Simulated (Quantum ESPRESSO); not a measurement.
**Variants of one calculation on CrB₂ (P6/mmm, 3 atoms in the cell)**

```xyz
3
Lattice="2.9700 0.0000 0.0000 -1.4850 2.5721 0.0000 0.0000 0.0000 3.0700" Properties=species:S:1:pos:R:3 pbc="T T T"
B      0.0000     1.7147     1.5350
B      1.4850     0.8574     1.5350
Cr     0.0000     0.0000     0.0000
```
Moments meant for the start (each program seeds them in its own way; μB, in the order of the atoms B B Cr): 0.0 0.0 3.0.

Base run A: PBEsol, PseudoDojo standard norm-conserving (PBESOL) pseudopotentials run with Quantum ESPRESSO, self-consistent single point.

Its settings: ecutwfc = 95 Ry; occupations = smearing; smearing = gaussian; degauss = 0.0036749 Ry; nspin = 2; potentials = {B: B.upf, Cr: Cr.upf}; K_POINTS = automatic 9 9 7 0 0 0; conv_thr = 1e-10 Ry; mixing_beta = 0.4.

The starting cell comes from a database of published, mostly measured structures (it also holds non-ambient and calculated ones), without a prior relaxation at this level. With one magnetic atom in the cell only a parallel order is possible, whereas real CrB₂ is an antiferromagnet with a long-period spiral order at low temperature, so the moments and pressures here are those of a ferromagnetic model state. In the base run, with a pressure of about -8 GPa the cell is away from its equilibrium volume at this level.

ΔF is the free energy per atom less that of run A. A dash stands where there is no value to compare (another energy zero or no entropy term, no result, no spin, no clean gap, or a mesh too coarse for one). Total energies depend on the potentials, the functional and any Hubbard or dispersion term, so they are compared only between runs that share all of them.

Runs J sample the zone with one or two k-points, far too few for so small a cell.

Run A gave: pressure (GPa) -7.85; size of the net moment (μB/atom) 0.52; k-points 48; valence electrons 20.

Runs:
- B: K_POINTS: automatic 9 9 7 0 0 0 → automatic 9 9 7 1 1 1
- C: K_POINTS: automatic 9 9 7 0 0 0 → automatic 12 12 10 0 0 0
- D: parallel starting moments (0 0 4.5 μB)
- E: lattice scaled by 1.015
- F: smearing: gaussian → marzari-vanderbilt
- G: 1 x 1 x 2 supercell, mesh divided and rounded up; K_POINTS: automatic 9 9 7 0 0 0 → automatic 9 9 4 0 0 0
- H: degauss: 0.0036749 Ry → 0.058799 Ry
- I: conv_thr: 1e-10 Ry → 1e-05 Ry
- J: K_POINTS: automatic 9 9 7 0 0 0 → gamma
- K: input_dft: default → vdw-df; potentials: PseudoDojo standard norm-conserving (PBE) [vdW-DF]

Task: What does run B change against A?

Result: The free energy drops by 2.0 meV/atom, the pressure goes from -7.85 to -9.11 GPa and the size of the net moment goes from 0.52 to 0.46 μB/atom.

Task: What does run H change against A?

Result: The free energy drops by 106 meV/atom, the pressure goes from -7.85 to -9.60 GPa and the size of the net moment goes from 0.52 to 0.31 μB/atom.

Task: What does run C change against A?

Result: The free energy is nearly the same (within 1 meV/atom), the pressure goes from -7.85 to -9.70 GPa and the size of the net moment goes from 0.52 to 0.44 μB/atom. Run A's mesh is thus not converged for the pressure and the moment, and the change in pressure from A to H is no larger than this mesh error, so it can't be read as an effect of the smearing width alone.

```csv
run,ΔF (meV/atom),pressure (GPa),size of the net moment (μB/atom),k-points,valence electrons
A,0.00,-7.85,0.52,48,20
B,-2.0,-9.11,0.46,100,20
C,-0.51,-9.70,0.44,114,20
D,0.00,-7.85,0.52,48,20
E,29.6,-18.40,0.52,48,20
F,0.37,-7.80,0.52,48,20
G,-0.22,-8.80,0.48,36,40
H,-105.5,-9.60,0.31,48,20
I,0.01,-7.91,0.52,48,20
J,2698.3,15.27,0.67,1,20
K,–,5.41,0.52,48,20
```
